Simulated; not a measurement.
## CdSe (Fm-3m, No. 225, 2 atoms in the cell; start mp-1055; rocksalt, the high-pressure phase, here relaxed at zero pressure; CdSe is wurtzite at ambient conditions): properties by level of theory

| level (code) | lattice parameter a (Å) | cohesive energy (eV/atom) |
|---|---|---|
| LDA | … | 2.99 |
| PBE | 5.737 | 2.17 |
| PBEsol | 5.628 | 2.58 |
| PBE-D3(BJ) | 5.654 | 2.57 |
| r²SCAN+rVV10 | 5.655 | 2.68 |

Question: Fill in the missing entries.

Answer: 
- LDA, lattice parameter a (Å): 5.564

Caveats: the relaxation could not lower the start's symmetry, so the cell can be a saddle point above a distorted one (LDA, PBE, PBEsol, PBE-D3(BJ), r²SCAN+rVV10). The program's density-functional and Hartree–Fock values are scalar-relativistic unless marked +SOC, with PAW data made under PBE.

A start named mp-… is a Materials Project structure, which need not be a measured phase.
